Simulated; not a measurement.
**What uniaxial strain ε_zz = +2.25 % does to InAgTe2**

Consider InAgTe2 in the chalcopyrite structure (space group I-42d, No. 122; a = 6.3535 Å, c = 12.6374 Å). Axes: x, y, z lie along a, b, c of the conventional cell.

Perturbation: the cell is stretched by 2.25 % along z with no lateral relaxation, atoms relaxed at fixed cell.

Level of theory: LDA, spin-orbit coupling left out. k-mesh 7×7×7 (Γ-centred); smearing 0.05 eV (Fermi–Dirac).

- Volume per atom = 32.60 Å³ (base 31.88 Å³)
- Space group = I-42d (No. 122) (base I-42d (No. 122))
- Shortest interatomic distance = 2.730 Å (base 2.709 Å)
- Energy relative to the base (free energy F) = +3.1 meV/atom
- Pressure (mean of the normal stresses, compression positive) = -1.1 GPa (base 0.0 GPa)
- Band gap = zero (base zero)
- Stress (xx, yy, zz, yz, xz, xy; compression positive) = (-0.9, -0.9, -1.4, 0.0, 0.0, 0.0) GPa (rough)

Without a gap, meshes like the base's 7×7×7 leave anisotropic stresses uncertain by several tenths of a GPa, and small strain energies with them. With Te present, leaving out spin-orbit coupling can change the band edges. Whether these cells are dynamically stable was not tested. The final runs are not spin-polarised. Gaps under 0.05 eV, about the width of the smearing, are given as zero. A zero or small gap of InAgTe2 can be the functional's error rather than a property of the material.
